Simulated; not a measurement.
Start from RbCl in the CsCl type structure (space group Pm-3m, No. 221; a = 3.887 Å; a model cell). Axes: x, y, z lie along the cube axes.

All numbers come from PBEsol/PAW, scalar-relativistic without spin-orbit coupling.

Before the change:

The volume per atom is 29.36 Å³ and the smallest direct gap is 5.03 eV. The band gap is 4.94 eV.

One thing is altered: biaxial strain −0.13 %, plane normal [001], relaxed out of plane (Cartesian); in-plane vectors clamped, the third vector and the atoms free.

Q: How does this affect the volume per atom?

A: The volume per atom decreases by 0.06 Å³ (29.36 Å³ → 29.30 Å³).

Q: Predict the new smallest direct gap.

A: The smallest direct gap is still 5.03 eV.

Q: How does this affect the band gap?

A: The band gap is nearly the same (4.94 eV against 4.95 eV).

Q: How does this affect the in-plane stress?

A: The mean in-plane stress (compression positive) comes out as +0.1 GPa.

No phonon test of stability was made. This is not the structure that RbCl has at room temperature and ambient pressure.
